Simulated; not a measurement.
Base system: Mg2Si (space group Fm-3m, No. 225).

```
CELL_PARAMETERS angstrom
      0.00000     3.16894     3.16894
      3.16894     0.00000     3.16894
      3.16894     3.16894     0.00000
ATOMIC_POSITIONS crystal
  Si 0.00000 0.00000 0.00000
  Mg 0.25000 0.25000 0.25000
  Mg 0.75000 0.75000 0.75000
```

Cartesian axes are those of the cell as printed.

Computed with r2SCAN, no spin-orbit coupling.

For the base:

| Quantity | Value |
|---|---|
| Band gap | 0.45 eV |
| Valence-band top at Γ | 0.00, 0.00, 0.00 eV |
| Pressure | 0.00 GPa |

Modification: the cell is stretched by 1.94 % along x with no lateral relaxation; the atoms relax in the strained cell.

Problem. How does this affect the band gap?

Solution. The band gap shrinks by 0.04 eV (0.45 eV → 0.41 eV).

Problem. How does this affect the valence-band top at Γ?

Solution. The valence-band top at Γ (three highest levels, from the VBM) goes from 0.00, 0.00, 0.00 eV to 0.00, 0.00, -0.09 eV.

Problem. How does this affect the pressure?

Solution. The pressure (mean of the normal stresses, compression positive) goes from zero to -1.07 GPa.

Problem. Predict the new energy relative to the base.

Solution. The energy increases by 3.1 meV/atom.

Semilocal Kohn–Sham gaps tend to fall short of experiment. Stability against distortions was not tested.
